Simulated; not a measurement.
A run of layered hexagonal BN (5 GPa uniaxial tension along z) with PBE-D3(BJ), without spin-orbit coupling.

Input:
```yaml
crystal:
  lattice:
    - [2.5064411339, 0, 0]
    - [-1.253220567, 2.1706416951, 0]
    - [0, 0, 6.6146935527]
  atoms:
    - { symbol: B, position: [0.3333333333, 0.6666666667, 0.25] }
    - { symbol: B, position: [0.6666666667, 0.3333333333, 0.75] }
    - { symbol: N, position: [0.3333333333, 0.6666666667, 0.75] }
    - { symbol: N, position: [0.6666666667, 0.3333333333, 0.25] }
basis: { ecutwfc: 420, ecutrho_ratio: 4, xc_grid: 2, fft_grid_basis: typed }
kpoints: { mp_grid: { grid: [15, 15, 5] } }
hamiltonian:
  xc: pbe
  dispersion: d3bj
  pseudopotentials: { kind: paw }
scf: { occupations: { method: fermi_dirac, width: 0.05 } }
relax: { f_tol: 0.005, max_steps: 50, cell: { stress_tol: 0.01, sigma_target: [0, 0, -5, 0, 0, 0] } }
output: { forces: true, stress: true }
checkpoint: { write: state.ck, write_every: 1000 }
```

Last progress lines:
```
SCF iter   5: F=-1085.109257 eV  HF=-1085.109257 eV  |F-HF|=1.06e-8  |Δ(HF+E_count)|=   2.57e-6  Δρ=4.79e-6  dr2=7.79e-9  ethr=2.50e-9  ⟨swp⟩=5.0  Hψ=3441  notcnv=0
SCF iter   1: F=—  HF=-1085.087638 eV  |F-HF|=—  |Δ(HF+E_count)|=         —  Δρ=1.45e-3  dr2=3.83e-3  ethr=2.35e-5  ⟨swp⟩=2.0  Hψ=8083  notcnv=0
SCF iter   2: F=—  HF=-1085.086680 eV  |F-HF|=—  |Δ(HF+E_count)|=   9.58e-4  Δρ=8.16e-4  dr2=4.93e-4  ethr=2.35e-5  ⟨swp⟩=2.4  Hψ=1798  notcnv=0
SCF iter   3: F=—  HF=-1085.086653 eV  |F-HF|=—  |Δ(HF+E_count)|=   2.77e-5  Δρ=2.60e-4  dr2=7.06e-5  ethr=3.08e-6  ⟨swp⟩=2.1  Hψ=1685  notcnv=0
SCF iter   4: F=—  HF=-1085.086418 eV  |F-HF|=—  |Δ(HF+E_count)|=   2.34e-4  Δρ=7.77e-5  dr2=2.66e-6  ethr=4.41e-7  ⟨swp⟩=2.9  Hψ=1671  notcnv=0
SCF iter   5: F=-1085.086421 eV  HF=-1085.086421 eV  |F-HF|=6.31e-9  |Δ(HF+E_count)|=   2.45e-6  Δρ=4.88e-6  dr2=9.62e-9  ethr=2.50e-9  ⟨swp⟩=5.0  Hψ=3501  notcnv=0
SCF iter   1: F=—  HF=-1085.059524 eV  |F-HF|=—  |Δ(HF+E_count)|=         —  Δρ=1.46e-3  dr2=3.92e-3  ethr=2.39e-5  ⟨swp⟩=2.0  Hψ=8099  notcnv=0
SCF iter   2: F=—  HF=-1085.058508 eV  |F-HF|=—  |Δ(HF+E_count)|=   1.02e-3  Δρ=8.12e-4  dr2=4.96e-4  ethr=2.39e-5  ⟨swp⟩=2.2  Hψ=1770  notcnv=0
SCF iter   3: F=—  HF=-1085.058478 eV  |F-HF|=—  |Δ(HF+E_count)|=   2.94e-5  Δρ=2.56e-4  dr2=7.00e-5  ethr=3.10e-6  ⟨swp⟩=2.1  Hψ=1736  notcnv=0
SCF iter   4: F=—  HF=-1085.058215 eV  |F-HF|=—  |Δ(HF+E_count)|=   2.64e-4  Δρ=7.86e-5  dr2=2.76e-6  ethr=4.37e-7  ⟨swp⟩=2.9  Hψ=1670  notcnv=0
SCF iter   5: F=—  HF=-1085.058217 eV  |F-HF|=—  |Δ(HF+E_count)|=   2.07e-6  Δρ=4.52e-6  dr2=7.95e-9  ethr=1.73e-8  ⟨swp⟩=2.8  Hψ=1568  notcnv=0
SCF iter   6: F=—  HF=-1085.058216 eV  |F-HF|=—  |Δ(HF+E_count)|=   5.04e-7  Δρ=6.57e-7  dr2=2.79e-10  ethr=4.97e-11  ⟨swp⟩=2.4  Hψ=1588  notcnv=0
SCF iter   7: F=—  HF=-1085.058216 eV  |F-HF|=—  |Δ(HF+E_count)|=  3.52e-10  Δρ=8.75e-8  dr2=3.68e-12  ethr=1.74e-12  ⟨swp⟩=2.0  Hψ=1574  notcnv=0
SCF iter   8: F=-1085.058216 eV  HF=-1085.058216 eV  |F-HF|=4.55e-13  |Δ(HF+E_count)|=  1.14e-12  Δρ=6.18e-9  dr2=2.11e-14  ethr=1.00e-12  ⟨swp⟩=5.0  Hψ=3758  notcnv=0
```

Did the calculation succeed?

The run did not converge; its last values are not results. The program's message: variable-cell relaxation did not converge after 50 `relax_step` rows, as none of its last 5 fresh-basis SCF(s) at a relaxed cell met both thresholds with a finite energy. The last misses `relax.cell.stress_tol`: largest allowed force component 6.67e-16 eV/Å (`relax.f_tol` 5.00e-3 eV/Å), stress off the target on the free part of the cell 4.90e0 GPa (`relax.cell.stress_tol` 1.00e-2 GPa). The forces vanish by symmetry, so they say nothing about convergence here. The layers came apart under the load: c grew from 6.61 to 17.56 Å over the 50 steps, and the stress stayed far from its target. No energy, gap or geometry from it is taken as a result.

sigma_target is in GPa, compression positive, in the order xx, yy, zz, yz, xz, xy. Relaxations keep the symmetry that start and load share; stability was not tested.
